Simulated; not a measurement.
Consider the following.

```yaml
crystal:
  lattice:
    - [0.02478, 2.73581, 2.73581]
    - [2.73581, 0.02478, 2.73581]
    - [2.73581, 2.73581, 0.02478]
  atoms:
    - { symbol: Si, position: [0.24941, 0.24941, 0.24941] }
    - { symbol: Si, position: [0.00059, 0.00059, 0.00059] }
```

The numbers are results of PBEsol with spin-orbit coupling, rigid bands (plane waves, PAW), not measurements. Condition of this run: uniaxial stress along [111] of -2 GPa (compression positive) (the target of the relaxation). How the cell was made: cell and atoms relaxed with PBEsol, then loaded as said.

**Question.** What conductivity effective mass do dilute holes have at 300 K, as the mean of the three principal masses?

**Answer.** 0.45 mₑ. The stress makes the mass depend on direction: holes are heavier along [111] than across it.

**Question.** Predict the electron conductivity mass (n e² τ/σ) at 300 K, again as the mean of the three principal masses.

**Answer.** 0.30 mₑ. Electrons are lighter along [111] than across it.

**Question.** And the band gap?

**Answer.** 0.41 eV at this level; semilocal functionals usually fall short of the measured gap.

Rigid bands, one relaxation time for all states, no polarons.
